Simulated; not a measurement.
Take Co in the hcp (Mg type) structure (space group P6_3/mmc, No. 194; ferromagnetic; relaxed with 0.1 eV smearing) as the base.

```xyz
2
Lattice="2.4563 0.0000 0.0000 -1.2281 2.1272 0.0000 0.0000 0.0000 3.9721" Properties=species:S:1:pos:R:3 pbc="T T T"
Co     0.0000     1.4181     2.9791
Co     1.2281     0.7091     0.9930
```

Cartesian axes are those of the cell as printed.

Level of theory: PBEsol, PAW, cutoff 420 eV, spin-orbit coupling left out.

One thing is altered: the cell is compressed by 2.00 % along y with no lateral relaxation, atoms relaxed at fixed cell.

Q: Predict the stress tensor and what it implies for the stiffness.

A: Stress of the strained cell less that of the base (GPa, compression positive):
```
    4.2     0.0     0.0
    0.0     8.9     0.0
    0.0     0.0     2.7
```

Then −Δσ_ii/ε with ε = -0.0200 gives secant stiffness values (nonlinear terms included at this strain): C22 ≈ 446 GPa, C12 ≈ 209 GPa and C23 ≈ 134 GPa.

As a check, the harmonic strain energy −½ V₀ Δσ:ε is 5.8 meV/atom; the computed energy rise is 5.6 meV/atom.

Both cells are ferromagnetic, as real hcp cobalt is. Whether these cells are dynamically stable was not tested.
